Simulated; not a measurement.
**Li under a change: uniaxial strain ε_zz = −0.50 %**

The parent structure is Li in the bcc (W type) structure (space group Im-3m, No. 229; a = 3.435 Å; relaxed with 0.1 eV smearing). Axes: x, y, z lie along the cube axes.

The change: uniaxial strain ε_zz = −0.50 %, all other strain components held at zero, atoms relaxed at fixed cell.

Calculations: PBE/PAW, no SOC. Γ-centred 27×27×27 mesh, Fermi–Dirac width 0.1 eV.

- Volume per atom: 20.17 Å³ (base 20.27 Å³)
- Space group: I4/mmm (No. 139) (base Im-3m (No. 229))
- Shortest interatomic distance: 2.970 Å (base 2.975 Å)
- Energy relative to the base (free energy F): 0.0 meV/atom
- Band gap: zero (base zero)
- Stress (xx, yy, zz, yz, xz, xy; compression positive): (0.1, 0.1, 0.1, 0.0, 0.0, 0.0) GPa

Final structure:

```
CELL_PARAMETERS angstrom
     -1.71759     1.71759     1.70900
      1.71759    -1.71759     1.70900
      1.71759     1.71759    -1.70900
ATOMIC_POSITIONS crystal
  Li 0.00000 0.00000 0.00000
```

No phonon test of stability was made.
